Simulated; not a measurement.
**A constructed model of the (110) surface of bcc Nb, a layer of Ni in place of the second plane (bottom of the slab: a bare face, its two planes held)**

Calculation: PBE (plane waves to 420 eV, PAW).

Set-up: 6 atoms, 11.2 Å thick at the start; mesh 14x14x1; 0.1 eV smearing; dipole correction on; 2 atoms held, the rest relaxed; start symmetry kept, larger cells not searched; spin-polarised, no spin-orbit, no U. The starting moment vanished. It is one candidate, not shown to be the stable structure of the face.

```
Property                                         Value
-----------------------------  -----------------------
work function of the top face                  4.65 eV
energy released by relaxation                  0.12 eV
magnetic moment of the cell                    0.00 μB
cost                           roughly 10 core-minutes
```
